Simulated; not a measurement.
A periodic model of amorphous Si30N41Al:

```
AlN41Si30
1.0
    9.13713     0.16849    -0.17645
    0.16849     9.36368     0.17039
   -0.17645     0.17039     9.46721
Si N Al
30 41 1
Cartesian
  4.41996   9.02267   0.81542
  7.21083   5.70539   2.16226
  5.35098   0.36745   2.73776
  8.21330   8.13604   0.31613
  6.21585   2.90039   6.78536
  5.34580   4.24934   9.26443
  1.05617   5.56182   5.79315
  2.05846   6.91387   0.30356
  3.13859   7.33195   5.73275
  3.15710   5.02616   7.81974
  3.47619   8.71252   7.96063
  3.15286   2.29707   8.91795
  7.05586   0.49267   5.21287
  2.18203   2.65989   6.18461
  5.78191   6.78192   7.52458
  1.11602   9.14181   6.02467
  8.90530   2.70142   5.26149
  4.80788   2.31574   4.81123
  8.55460   7.59806   7.42356
  8.81331   4.45857   7.21040
  0.30297   6.68717   2.64512
  1.96506   2.26785   3.39796
  2.57740   3.82049   0.90784
  8.22214   4.12187   0.60628
  0.91646   4.44221   3.24271
  0.46526   1.35971   1.13631
  7.08714   2.78611   3.14239
  5.62516   5.25018   4.84542
  2.34790   8.71400   3.00813
  5.52879   7.63807   5.15853
  8.97588   6.12373   6.71503
  5.77055   1.38139   6.03582
  0.94729   3.88788   6.17990
  5.45992   2.06658   3.19057
  4.83210   5.46738   8.13783
  2.37166   3.83284   2.58381
  4.16838   3.26663   0.49013
  7.84920   7.38661   1.96213
  1.86181   2.22462   0.40461
  5.85349   0.19101   1.07808
  7.75889   3.43840   6.32432
  0.50752   3.01946   3.94519
  3.94452   9.09854   2.49063
  6.23255   8.88999   4.28698
  6.67715   4.92562   0.75253
  8.49100   0.45635   0.19605
  4.61182   7.97927   6.76608
  6.12795   2.91319   8.49825
  8.53479   8.88414   6.15332
  3.10028   3.25467   7.49130
  0.74875   5.90403   4.13994
  0.95955   1.44594   6.16944
  4.39983   6.57765   4.43092
  2.12475   8.31241   7.09039
  1.31546   0.84882   2.59320
  8.99339   5.18444   1.83437
  1.70216   7.41548   1.99549
  3.77303   0.77367   8.62990
  7.96805   2.62496   1.53835
  8.92239   4.08059   8.76946
  2.26482   5.40815   9.35885
  7.03156   7.67795   8.36829
  3.08608   2.17472   4.74395
  2.12981   8.37963   4.69100
  0.31896   7.50089   9.12007
  6.68438   4.70820   3.49509
  3.44883   7.85229   9.48635
  2.64716   5.81228   6.36486
  7.84523   1.69148   4.28337
  6.43878   6.38840   5.94925
  5.18539   3.79283   5.61261
  6.93468   1.47204   0.25659
```

Methods: PBE, scalar-relativistic without spin-orbit coupling; r2SCAN, scalar-relativistic without spin-orbit coupling; HSE06, scalar-relativistic without spin-orbit coupling. Neutral PBE cell, which sets geometry, pressure and energy: sampling: a 2×2×2 Γ-centred mesh; Fermi-Dirac width 0.02 eV; no spin polarisation. Exact exchange is cut at the faces of this 9 Å cell, which leaves hybrid gaps a finite-size error.

Preparation: random packing, a CHGNet melt and quench, and a DFT relaxation. N atoms were pushed apart during the dynamics, to hinder bonds among them. The hot cell started wider than the set density and was brought back towards it in steps. It is the lowest in DFT energy of 2 quenches. It is a model cell: composition and starting density were chosen by hand, and all elements were melted together. No dispersion term was used. Cooling ran many orders faster than in experiment, which tends to leave more defects and strain. Values belong to this one cell and scatter from quench to quench. The volume was held where the preparation left it and the shape relaxed.

Question: Give the pressure, the energy against reference phases and the spacing of the highest filled and lowest empty levels.

Answer: 
| Property | Value |
|---|---|
| Pressure on a 2×2×2 Γ-centred mesh | 3.92 GPa |
| Largest force and stress component on that mesh (the relaxation ran on the zone centre alone) | 0.15 eV/Å and 4.1 GPa |
| Energy relative to beta Si3N4 + wurtzite AlN (lowest mix at this level among the phases computed, not always the ambient ones) | 0.375 eV/atom |
| Level gap on a 2×2×2 Γ-centred mesh (PBE) | 2.31 eV |
| Level gap at the zone centre (PBE) | 2.33 eV |
| Level gap at the zone centre (r2SCAN) | 2.76 eV |
| Level gap at the zone centre (HSE06) | 3.65 eV |
| Distance between the nearest levels spread over more than a fifth of the atoms or a third of the atoms of their main element (six at least) (PBE, zone centre) | 2.62 eV |

Question: At PBE and the zone centre, how localised are the states just below and above the Fermi level (participation number: the atoms over which a state spreads)?

Answer: The highest filled state is spread over 11.3 atoms' worth, largest on N39, with weights by element (charge in smoothed Voronoi cells) N 0.90, Si 0.10, Al 0.00. The lowest empty state is spread over 16.1 atoms' worth, largest on Si2, with weights by element (charge in smoothed Voronoi cells) Si 0.51, N 0.48, Al 0.00.

At PBE the levels at the filled edge of the gap are localised (band-tail or defect states), and the nearest spread-out levels lie 2.6 eV apart at the zone centre.

Cut-offs for bonds: Si-Si 2.60 Å, Si-N 2.16 Å, Si-Al 2.55 Å, N-N 1.70 Å, N-Al 2.30 Å, Al-Al 2.66 Å. Two cations that share two anions don't count as bonded, nor two that share one unless they lie closer than Si-Si 2.38 Å, Si-Al 2.48 Å, Al-Al 2.59 Å.

Added carriers, by PBE, scalar-relativistic without spin-orbit coupling on the zone centre alone. Charged cells keep the cell fixed and stand in a uniform background, with no image correction, at a width of 0.01 eV; where the count is odd the moment is locked at 1 μB, unless the neutral cell bore moments. Each starts from the undistorted neutral geometry alone. PBE's self-interaction favours spread-out carriers, so it can miss traps that a hybrid finds.

Question: What happens at PBE when the cell takes an extra electron and the atoms relax?

Answer: Relaxation lowers the charged cell by 1.07 eV. The largest moves are Si2 0.66 Å, N56 0.40 Å, N36 0.23 Å, N60 0.17 Å. The level that holds the added charge spreads over 6.0 atoms' worth, most on Si2 (weight 0.37): a localised (trapped) carrier, which neighbours of that atom can share. Bonds broken: Si2-N56. Made neutral again at that geometry, the cell lies +1.15 eV from the neutral start (a closed shell was imposed there, with levels 0.20 eV apart, so this is an upper bound).

Question: What happens at PBE when the cell takes a hole and the atoms relax?

Answer: Relaxation lowers the charged cell by 0.19 eV. The largest moves are N39 0.18 Å, N60 0.15 Å, N55 0.10 Å, Si23 0.10 Å. The level that was emptied spreads over 4.6 atoms' worth, most on N39 (weight 0.39): a localised (trapped) carrier, which neighbours of that atom can share. No bond crosses its cut-off with a change of over 0.15 Å (metal-metal contacts aside). Made neutral again at that geometry, the cell lies +0.61 eV from the neutral start.

A PBE run started with 1 μB on atoms that lack a bond or may hold spare charge lost its moments; other starts weren't tried.
